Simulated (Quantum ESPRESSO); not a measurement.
Worked example: self-consistent single point of InPd (Pm-3m, 2 atoms in the cell) in Quantum ESPRESSO

Level of theory: LDA (PW92), PseudoDojo standard norm-conserving (LDA) pseudopotentials (plane waves; Quantum ESPRESSO 7.5).

Input:

```fortran
&CONTROL
  calculation = 'scf',
  prefix = 'pwscf',
  outdir = './work',
  pseudo_dir = './',
  tprnfor = .true.,
  tstress = .true.,
/
&SYSTEM
  ibrav = 0,
  celldm(1) = 6.182957113,
  nat = 2,
  ntyp = 2,
  ecutwfc = 85,
  occupations = 'smearing',
  smearing = 'methfessel-paxton',
  degauss = 0.0147,
/
&ELECTRONS
  conv_thr = 1e-10,
/
ATOMIC_SPECIES
In   114.8180  In.upf
Pd   106.4200  Pd.upf
CELL_PARAMETERS {alat}
   1.000000000     0.000000000     0.000000000
   0.000000000     1.000000000     0.000000000
   0.000000000     0.000000000     1.000000000
ATOMIC_POSITIONS {crystal}
In    0.000000000    0.000000000    0.000000000
Pd    0.500000000    0.500000000    0.500000000
K_POINTS {automatic}
8 8 8  0 0 0
```

Log, with long lists cut:

```
     Message from routine setup:
     using ibrav=0 with symmetry is DISCOURAGED, use correct ibrav instead
     G-vector sticks info
     --------------------
     sticks:   dense  smooth     PW     G-vecs:    dense   smooth      PW
     Sum        1041    1041    305                25173    25173    4067

     bravais-lattice index     =            0
     lattice parameter (alat)  =       6.1830  a.u.
     unit-cell volume          =     236.3680 (a.u.)^3
     number of atoms/cell      =            2
     number of atomic types    =            2
     number of electrons       =        31.00
     number of Kohn-Sham states=           20
     kinetic-energy cutoff     =      85.0000  Ry
     charge density cutoff     =     340.0000  Ry
     scf convergence threshold =      1.0E-10
     mixing beta               =       0.7000
     number of iterations used =            8  plain     mixing
     Exchange-correlation= SLA  PW   NOGX NOGC
                           (   1   4   0   0   0   0   0)

     crystal axes: (cart. coord. in units of alat)
               a(1) = (   1.000000   0.000000   0.000000 )
               a(2) = (   0.000000   1.000000   0.000000 )
               a(3) = (   0.000000   0.000000   1.000000 )

     reciprocal axes: (cart. coord. in units 2 pi/alat)
               b(1) = (  1.000000  0.000000  0.000000 )
               b(2) = (  0.000000  1.000000  0.000000 )
               b(3) = (  0.000000  0.000000  1.000000 )

     ./In.upf
     Pseudo is Norm-conserving + core correction, Zval = 13.0
     Using radial grid of 1894 points,  6 beta functions with:

     ./Pd.upf
     Pseudo is Norm-conserving + core correction, Zval = 18.0
     Using radial grid of 1222 points,  6 beta functions with:

     atomic species   valence    mass     pseudopotential
     In               13.00   114.81800     In( 1.00)
     Pd               18.00   106.42000     Pd( 1.00)

     48 Sym. Ops., with inversion, found

   Cartesian axes

     site n.     atom                  positions (alat units)
         1        In     tau(   1) = (   0.0000000   0.0000000   0.0000000  )
         2        Pd     tau(   2) = (   0.5000000   0.5000000   0.5000000  )

     number of k points=    35  Methfessel-Paxton smearing, width (Ry)=  0.0147
                       cart. coord. in units 2pi/alat
        k(    1) = (   0.0000000   0.0000000   0.0000000), wk =   0.0039062
        k(    2) = (   0.0000000   0.0000000   0.1250000), wk =   0.0234375
        k(    3) = (   0.0000000   0.0000000   0.2500000), wk =   0.0234375
   [... 32 lines left out ...]

     Dense  grid:    25173 G-vectors     FFT dimensions: (  40,  40,  40)

     Initial potential from superposition of free atoms

     starting charge      30.9970, renormalised to      31.0000

     Self-consistent Calculation

     iteration #  1     ecut=    85.00 Ry     beta= 0.70
     Davidson diagonalization with overlap
     ethr =  1.00E-02,  avg # of iterations =  3.4

     total energy              =    -402.15840090 Ry
     estimated scf accuracy    <       0.56830186 Ry

     iteration #  2     ecut=    85.00 Ry     beta= 0.70
     Davidson diagonalization with overlap
     ethr =  1.83E-03,  avg # of iterations =  2.3

     WARNING: integrated charge=    31.00199805, expected=    31.00000000

     total energy              =    -402.27869401 Ry
     estimated scf accuracy    <       1.45373732 Ry

     iteration #  3     ecut=    85.00 Ry     beta= 0.70
     Davidson diagonalization with overlap
     ethr =  1.83E-03,  avg # of iterations =  2.0

     WARNING: integrated charge=    31.00037343, expected=    31.00000000

     total energy              =    -402.49415290 Ry
     estimated scf accuracy    <       0.01191287 Ry

   [... 5 blocks of this kind left out ...]

     iteration #  9     ecut=    85.00 Ry     beta= 0.70
     Davidson diagonalization with overlap
     ethr =  6.83E-12,  avg # of iterations =  2.7

     total energy              =    -402.49706699 Ry
     estimated scf accuracy    <          1.4E-09 Ry

     iteration # 10     ecut=    85.00 Ry     beta= 0.70
     Davidson diagonalization with overlap
     ethr =  4.54E-12,  avg # of iterations =  2.0

     End of self-consistent calculation

          k = 0.0000 0.0000 0.0000 (  3119 PWs)   bands (ev):

   -67.7490 -33.5680 -33.5680 -33.5680   1.6837   1.6837   2.0935   2.0935
     2.0935   6.4583  12.7994  12.7994  14.3336  14.3336  14.3336  20.7505
    20.7505  20.7505  25.7784  27.2933

          k = 0.0000 0.0000 0.1250 (  3118 PWs)   bands (ev):

   -67.7488 -33.5727 -33.5676 -33.5676   1.6923   1.7358   2.0778   2.0778
     2.0984   6.7065  12.8019  12.8337  14.1538  14.1538  14.3232  19.2473
    21.2389  21.2389  26.3017  27.2085

   [... 33 blocks of this kind left out ...]

     the Fermi energy is    16.4993 ev

!    total energy              =    -402.49706699 Ry
     estimated scf accuracy    <          2.2E-12 Ry
     smearing contrib. (-TS)   =      -0.00035466 Ry
     internal energy E=F+TS    =    -402.49671233 Ry

     The total energy is F=E-TS. E is the sum of the following terms:
     one-electron contribution =    -117.27455505 Ry
     hartree contribution      =      82.33315302 Ry
     xc contribution           =     -80.62243031 Ry
     ewald contribution        =    -286.93288000 Ry

     convergence has been achieved in  10 iterations

     Forces acting on atoms (cartesian axes, Ry/au):

     atom    1 type  1   force =     0.00000000    0.00000000    0.00000000
     atom    2 type  2   force =     0.00000000    0.00000000    0.00000000

     Total force =     0.000000     Total SCF correction =     0.000000

          total   stress  (Ry/bohr**3)                   (kbar)     P=      -72.63
  -0.00049370   0.00000000   0.00000000          -72.63        0.00        0.00
   0.00000000  -0.00049370   0.00000000            0.00      -72.63        0.00
   0.00000000   0.00000000  -0.00049370            0.00        0.00      -72.63

   JOB DONE.
```

The run converged in 10 iterations.

The starting cell comes from a database of computed structures (which also holds hypothetical and non-ambient phases and stackings), without a prior relaxation at this level. Spin polarisation is off. With a pressure of about -7 GPa the cell is away from its equilibrium volume at this level.

Cost on one core of a shared machine: roughly 50 s.
